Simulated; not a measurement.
# V_O+V_O (monoclinic HfO2 host)

Method: PBE, PAW (plane waves to 420 eV). A supercell of 96 sites (2×2×2 repeats of a cell of 12 atoms) was used; the energies come from a 2×2×2 shifted sampling of its zone. Sites at the start: the O(1) site; O(1) 2.58 Å away. Energies of charged states are corrected for periodic images (point charge plus alignment at distant sites). Dielectric constants: PBE linear response of the host. Host gap at this level: 4.04 eV. A cell of this size leaves errors of a few tenths of an eV. The semilocal functional narrows the gap, so deep levels can fall outside it. Spin–orbit coupling is left out, which matters for these heavy elements. Each state is the lowest found from its start.

Formation energies E_f are given with the Fermi level at the valence-band maximum. Chemical conditions: Hf-rich (Δμ(O) = -5.19 eV; only phases computed here count, gases as isolated molecules at 0 K); O-rich (Δμ(O) = 0.00 eV; only phases computed here count, gases as isolated molecules at 0 K). Reference phases: O: O2 molecule in a box.

The name describes the start.

Charges with a result: +4, +2, +1, 0. Others weren't obtained, and one of them could lie lower, also by skipping a charge.

```
charge         moment (μB)  point group  largest move off a lattice site (Å)  image correction with alignment (eV)  E_f, Hf-rich (eV)  E_f, O-rich (eV)  above the lowest spin state (eV)
------  ------------------  -----------  -----------------------------------  ------------------------------------  -----------------  ----------------  --------------------------------
+4      not spin-polarised           Ci                                 0.39                                  0.64              -7.77              2.61                              0.00
+2                     0.0           Ci                                 0.20                                  0.01              -3.58              6.80                              0.00
+2      not spin-polarised           Ci                                 0.22                                  0.00              -3.53              6.85                              0.05
+1                     1.0           Ci                                 0.17                                 -0.07              -0.75              9.63                              0.00
0       not spin-polarised           Ci                                 0.13                                  0.00               2.30             12.68                              0.00
```

Point groups are those of the whole cell at tolerances of 0.03 and 0.1 Å ("near" where only the looser one holds); none is given for unsettled states.

Starting moments that weren't kept: charge +2 began with 2 μB and ended with 0.0. No triplet was thus obtained, and the 0.05 eV between the two +2 rows isn't a singlet–triplet splitting.

Transition levels above the valence-band maximum: ε(+2/+1) = 2.83 eV; ε(+1/0) = 3.05 eV. With a charge missing or unsettled, these needn't be thermodynamic levels.

Flagged in the runs: a host whose relaxation on this sampling wasn't shown to rest, a strain field that reaches the edge of the cell.

All states together cost roughly 9 core-hours.
